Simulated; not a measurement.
```xyz
6
Lattice="-1.8881 1.8881 4.8132 1.8881 -1.8881 4.8132 1.8881 1.8881 -4.8132" Properties=species:S:1:pos:R:3 pbc="T T T"
Ti     0.0000     0.0000     0.0000
Ti     0.0000     1.8881     2.4066
O      0.0000     1.8881     4.3953
O      0.0000     0.0000     1.9887
O      0.0000     0.0000     7.6378
O      0.0000     1.8881     0.4179
```

All values below come from PBEsol, rigid bands (plane waves, PAW, scalar-relativistic). Condition of this run: hydrostatic pressure -2 GPa (the target of the relaxation). Geometry: cell and atoms relaxed with PBEsol, then loaded as said.

Q: Predict the electron conductivity mass (n e² τ/σ) at 300 K, by direction if it differs.

A: 0.43 (x), 0.43 (y), 4.2 (z) mₑ.

Q: What conductivity effective mass do dilute holes have at 300 K?

A: 2.2 (x), 2.2 (y), 1.12 (z) mₑ.

Q: And the band gap?

A: 2.12 eV at this level; semilocal functionals usually fall short of the measured gap.

Rigid bands, one relaxation time for all states, no polarons. Spin-orbit coupling is left out; where it splits the top of the valence band it changes the hole mass and lowers the gap by about a third of the splitting.

TiO2 under load (space group I4_1/amd) is not the form stable at room temperature and pressure; it is a metastable, high-pressure, high- or low-temperature or hypothetical form.
